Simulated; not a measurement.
Start of a relaxation of wurtzite ZnS, (0001) cell, strained to CdS -2.0% (ZnS held in this type, which need not be the stable form; held in plane at the lattice of CdS strained by -2 %):

```xyz
4
Lattice="4.1124 0.0000 0.0000 -2.0562 3.5614 0.0000 0.0000 0.0000 5.9847" Properties=species:S:1:pos:R:3 pbc="T T T"
Zn     0.0000     2.3743     0.0000
S      0.0000     2.3743     2.2503
Zn     2.0562     1.1871     2.9924
S      2.0562     1.1871     5.2426
```

Method: PBE (plane waves to 420 eV, PAW). Spin–orbit coupling is left out. Its k-point mesh 9×9×5, Fermi–Dirac width 0.01 eV.

Held fixed: cell quantities a, b, angles; free forces relaxed under 0.01 eV/Å.

What does it relax into, and how much energy is released?

The energy falls by 0.068 eV, and the end has space group P6_3mc, which the start had and the run cannot lower.

```xyz
4
Lattice="4.1124 0.0000 0.0000 -2.0562 3.5614 0.0000 0.0000 0.0000 6.0742" Properties=species:S:1:pos:R:3 pbc="T T T"
Zn     0.0000     2.3743    -0.0411
S      0.0000     2.3743     2.3250
Zn     2.0562     1.1871     2.9960
S      2.0562     1.1871     5.3620
```
